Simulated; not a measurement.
Consider La₂O₃ (space group P-3m1, No. 164; a = 3.940 Å, c = 6.188 Å).

(Cell as relaxed with PBE.)

Levels (PAW): PBE (420 eV, no spin-orbit coupling); PBEsol (420 eV, spin-orbit coupling left out).

Each level relaxes its own structure.

```json
[
 {"base": "volume per atom", "PBE": "16.64 Å³", "PBEsol": "15.96 Å³"},
 {"base": "lattice parameter a", "PBE": "3.940 Å", "PBEsol": "3.906 Å"},
 {"base": "band gap", "PBE": "3.83 eV", "PBEsol": "3.77 eV"}
]
```

Now apply this change: every O is replaced by Te; the structure is relaxed again.

```csv
quantity,PBE,PBEsol
lattice parameter a,5.177 Å,?
"valence-band top at Γ (three highest levels, from the VBM)","0.00, -0.68, -0.68 eV",?
```

### Question
Predict the PBEsol column.

### Answer

- lattice parameter a, PBEsol: 5.147 Å
- valence-band top at Γ (three highest levels, from the VBM), PBEsol: 0.00, -0.64, -0.64 eV

PBE's lattice parameter a lies 0.0292 Å above PBEsol's (0.6 %). Neither level is exact; PBEsol is the comparison here, not a measurement.

Spin-orbit coupling, missing from the scalar runs, can matter with Te. Whether these cells are dynamically stable was not tested. As relaxed here, La2Te3 is a hypothetical phase, not in the database extracts checked.
